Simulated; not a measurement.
Rock-salt TbN, treated with PBE (plane waves, PAW).

Numerical settings: plane-wave cutoff 520 eV, spin-polarised with parallel moments, scalar-relativistic PAW data made under PBE.

Computed at the level's own relaxed cell.

**Question.** Predict the equilibrium volume per atom and lattice parameter a.

**Answer.** 
* **equilibrium volume per atom**: 14.69 Å³/atom
* **lattice parameter a**: 4.898 Å

Measured, for comparison: equilibrium volume per atom 14.90 Å³/atom (temperature not stated, no zero-point or thermal correction; as tabulated in Natali et al. (2013), arXiv:1208.2410). Computed (rounded) less measured: equilibrium volume per atom -1.4 %. A static lattice is as a rule a little smaller and stiffer than an uncorrected measurement, which narrows the difference in the equilibrium volume per atom and would widen misses of the other sign.

Note: the magnetic order was assumed, not searched for or taken from measurement; the 4f shell is treated without U or exact exchange, so its levels and filling can be wrong.

Spin–orbit coupling is not included.

Static lattice: no zero-point or thermal effects.

Cost on a shared machine: around 19 core-minutes (rough).
